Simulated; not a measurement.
Functionals compared on OH on the 1x1 (110) surface of zinc-blende GaAs (cut with top plane As + Ga), one in a 2x1 cell, started at the site 'bridge As-Ga (span 5.0 Å)', in the program (plane waves, PAW). The structure was relaxed with PBE; the other rows are single points on it, each with its references at the same level. Cutoff 420 eV (500 eV for r2SCAN). The points keep PBE's geometry, so the relaxation of a polaron and the settling of charge on one site are left out.

Host crystal: zinc-blende GaAs, with a band gap (PBE, scalar-relativistic without spin-orbit coupling).

Set-up: 22 atoms, 8.6 Å thick at the start under the adsorbate (thin: gaps and levels are the slab's own); mesh 3x4x1; 0.01 eV smearing; dipole correction on; 8 atoms held, the rest relaxed; no symmetry held; spin-polarised, ending with about 0.8 μB a cell, a value that depends on the mesh; orders that need a larger cell were not tried, no spin-orbit, no U, no dispersion correction. The slab shows no gap over 0.04 eV on its mesh. At the end it is bonded to Ga. In PBE it is, or lies within 0.03 eV of, the lowest of the starts that converged. These notes are the PBE run's. r2SCAN: The program's check for a lower electronic state was not made. Adsorption energies are against H2O(g) − ½ H2(g). A negative adsorption energy means that the adsorbate is more stable on the surface than in its reference.

A dash marks a value that is undefined for that row or was read on another mesh.

```json
[
 {"functional": "PBE", "adsorption energy (eV)": "0.52", "work function of the top face (eV)": "4.94", "rough cost of the single point": "–"},
 {"functional": "RPBE", "adsorption energy (eV)": "0.60", "work function of the top face (eV)": "4.83", "rough cost of the single point": "very roughly 9 core-minutes"},
 {"functional": "r2SCAN", "adsorption energy (eV)": "0.36", "work function of the top face (eV)": "–", "rough cost of the single point": "very roughly 21 core-minutes"}
]
```

The program is a code for electronic structure.
